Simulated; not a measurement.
Total g(r) from a molecular-dynamics run [in the run: mean pressure -0.6 GPa against a target of 0; one k-point, which a denser mesh shifts by 0.0 GPa in pressure and 0.04 eV/Å in forces]. Computed with PBE (plane waves, PAW).

```
r (Å) | g(r)
     1.02 |  0.00
     1.14 |  0.00
     1.26 |  0.00
     1.38 |  0.00
     1.50 |  0.00
     1.62 |  0.00
     1.74 |  0.00
     1.86 |  0.00
     1.98 |  0.00
     2.10 |  0.01
     2.22 | # 0.06
     2.34 | #### 0.33
     2.46 | ############ 0.97
     2.58 | ###################### 1.75
     2.70 | ############################# 2.29
     2.82 | ############################## 2.34
     2.94 | ############################# 2.26
     3.06 | ####################### 1.83
     3.18 | ################### 1.46
     3.30 | ############### 1.16
     3.42 | ############ 0.94
     3.54 | ######### 0.68
     3.66 | ######## 0.66
     3.78 | ######## 0.59
     3.90 | ####### 0.51
     4.02 | ####### 0.55
     4.14 | ######## 0.59
     4.26 | ######## 0.66
     4.38 | ######### 0.73
     4.50 | ########### 0.84
     4.62 | ############# 0.99
     4.74 | ############## 1.09
     4.86 | ################ 1.21
```

Task: Which system gave this curve?
A. Ru (hcp), crystal, 1303 K
B. TiAl, liquid, 2132 K
C. Ta (bcc), crystal, 292 K, 1.9 GPa
D. MgO (rock salt), crystal, 299 K

Result: B, TiAl, liquid, 2132 K
